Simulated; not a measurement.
The reference is Al$_{2}$Cu (space group I4/mcm, No. 140).

```xyz
6
Lattice="-3.0298 3.0298 2.4373 3.0298 -3.0298 2.4373 3.0298 3.0298 -2.4373" Properties=species:S:1:pos:R:3 pbc="T T T"
Al     0.9591     3.9889     0.0000
Al     0.9591     2.0707     2.4373
Al     2.0707     0.9591     0.0000
Al     2.0707    -0.9591     2.4373
Cu     0.0000     0.0000     1.2186
Cu     0.0000     0.0000     3.6559
```

Cartesian axes are those of the cell as printed.

All numbers come from PBE, PAW, 420 eV (no spin-orbit coupling).

Base values:

```
Quantity                         Value
-----------------------------  -------
Pressure                       0.0 GPa
Band gap                          zero
Shortest interatomic distance  2.437 Å
```

Perturbation: uniaxial strain ε_yy = +3.96 %, all other strain components held at zero; the atoms relax in the strained cell.

### Question
How does this affect the energy relative to the base, pressure, largest internal atomic displacement, band gap and shortest interatomic distance?

### Answer
The energy grows by 12 meV/atom; the pressure (mean of the normal stresses, compression positive) goes from zero to -3.5 GPa; the largest internal atomic displacement amounts to 0.023 Å; the band gap is still zero; the shortest interatomic distance is still 2.437 Å.

Without a gap, meshes like the base's 12×12×12 leave anisotropic stresses uncertain by several tenths of a GPa, and small strain energies with them. Whether these cells are dynamically stable was not tested. All final runs are without spin polarisation.
